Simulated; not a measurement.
A computed series for Cs2AgBiBr6: response to strain

Start from Cs$_{2}$AgBiBr$_{6}$ (space group Fm-3m, No. 225; a = 11.477 Å). Axes: x, y, z lie along the cube axes.

Strains are applied to the cell and any free atomic positions relax; under biaxial strain the out-of-plane vector relaxes too.

Level of theory: PBE, PAW, 420 eV (no spin-orbit coupling), earlier PAW set.

Notes on the quantities. energy relative to the base: free energy F; pressure: mean of the normal stresses, compression positive.

```tsv
change	energy relative to the base	band gap	smallest direct gap	pressure
base	0 meV/atom	1.33 eV	2.31 eV	0.01 GPa
biaxial strain −4.07 %, plane normal [001], relaxed out of plane	+17 meV/atom	1.04 eV	2.24 eV	1.37 GPa
biaxial strain −0.96 %, plane normal [110], relaxed out of plane	+0.7 meV/atom	1.26 eV	2.30 eV	0.19 GPa
isotropic strain −3.34 %	(withheld)	1.15 eV	(withheld)	(withheld)
uniaxial strain ε_yy = −0.57 %	+0.1 meV/atom	1.29 eV	2.31 eV	0.13 GPa
uniaxial strain ε_zz = −3.52 %	+5.7 meV/atom	1.13 eV	2.36 eV	0.91 GPa
uniaxial strain ε_zz = +0.39 %	+0.1 meV/atom	1.33 eV	2.30 eV	-0.07 GPa
```

Problem. Complete the table.

Solution. 
- isotropic strain −3.34 %, energy relative to the base: +29 meV/atom
- isotropic strain −3.34 %, smallest direct gap: 2.34 eV
- isotropic strain −3.34 %, pressure: 2.81 GPa

With Bi present, leaving out spin-orbit coupling can change the band edges. No phonon test of stability was made.
